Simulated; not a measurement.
A computed series for SiC: response to strain

Take SiC in the zinc blende structure (space group F-43m, No. 216) as the base.

```
CELL_PARAMETERS angstrom
      0.00000     2.18988     2.18988
      2.18988     0.00000     2.18988
      2.18988     2.18988     0.00000
ATOMIC_POSITIONS crystal
  Si 0.00000 0.00000 0.00000
  C  0.25000 0.25000 0.25000
```

Cartesian axes are those of the cell as printed.

Strains are applied to the cell and any free atomic positions relax.

All numbers come from Kohn–Sham DFT with the PBE functional, run with PAW and 420 eV plane waves, scalar-relativistic without spin-orbit coupling.

Notes on the quantities. energy relative to the base: free energy F.

```json
[
 {"change": "base", "gap character": "–", "volume per atom": "10.50 Å³", "electron mass": "0.68 mₑ along k, 0.23 mₑ across (at X)", "band gap": "1.37 eV", "energy relative to the base": "0 meV/atom"},
 {"change": "uniaxial strain ε_zz = −2.50 %", "gap character": "indirect, Γ → M", "volume per atom": "10.24 Å³", "electron mass": "0.64 mₑ along k, 0.23 mₑ across (at X)", "band gap": "1.09 eV", "energy relative to the base": "+7.9 meV/atom"},
 {"change": "uniaxial strain ε_zz = −2.00 %", "gap character": "indirect, Γ → M", "volume per atom": "10.29 Å³", "electron mass": "0.65 mₑ along k, 0.23 mₑ across (at X)", "band gap": "1.15 eV", "energy relative to the base": "+5.1 meV/atom"},
 {"change": "uniaxial strain ε_zz = −1.50 %", "gap character": "indirect, Γ → M", "volume per atom": "10.34 Å³", "electron mass": "0.65 mₑ along k, 0.23 mₑ across (at X)", "band gap": "1.20 eV", "energy relative to the base": "+2.8 meV/atom"},
 {"change": "uniaxial strain ε_zz = −1.00 %", "gap character": "indirect, Γ → M", "volume per atom": "10.40 Å³", "electron mass": "0.66 mₑ along k, 0.23 mₑ across (at X)", "band gap": "1.26 eV", "energy relative to the base": "+1.3 meV/atom"},
 {"change": "uniaxial strain ε_zz = +0.50 %", "gap character": "indirect, Γ → X", "volume per atom": "10.55 Å³", "electron mass": "0.68 mₑ along k, 0.23 mₑ across (at X)", "band gap": "1.35 eV", "energy relative to the base": "+0.3 meV/atom"},
 {"change": "uniaxial strain ε_zz = +1.00 %", "gap character": "indirect, Γ → X", "volume per atom": "10.61 Å³", "electron mass": "0.68 mₑ along k, 0.23 mₑ across (at X)", "band gap": "1.33 eV", "energy relative to the base": "+1.3 meV/atom"},
 {"change": "uniaxial strain ε_zz = +1.50 %", "gap character": "indirect, Γ → X", "volume per atom": "10.66 Å³", "electron mass": "0.67 mₑ along k, 0.23 mₑ across (at X)", "band gap": "1.31 eV", "energy relative to the base": "+2.8 meV/atom"},
 {"change": "uniaxial strain ε_zz = +2.00 %", "gap character": "indirect, Γ → X", "volume per atom": "10.71 Å³", "electron mass": "0.67 mₑ along k, 0.23 mₑ across (at X)", "band gap": "1.29 eV", "energy relative to the base": "+5.0 meV/atom"},
 {"change": "uniaxial strain ε_zz = +3.00 %", "gap character": "indirect, Γ → X", "volume per atom": "10.82 Å³", "electron mass": "0.64 mₑ along k, 0.23 mₑ across (at X)", "band gap": "1.25 eV", "energy relative to the base": "+11 meV/atom"}
]
```

Masses are band curvatures over ±0.01 Å⁻¹ around the edge. Along k means along the line from Γ to the band edge. Stability against distortions was not tested. Labels are those of the standard path for the cell's own space group.
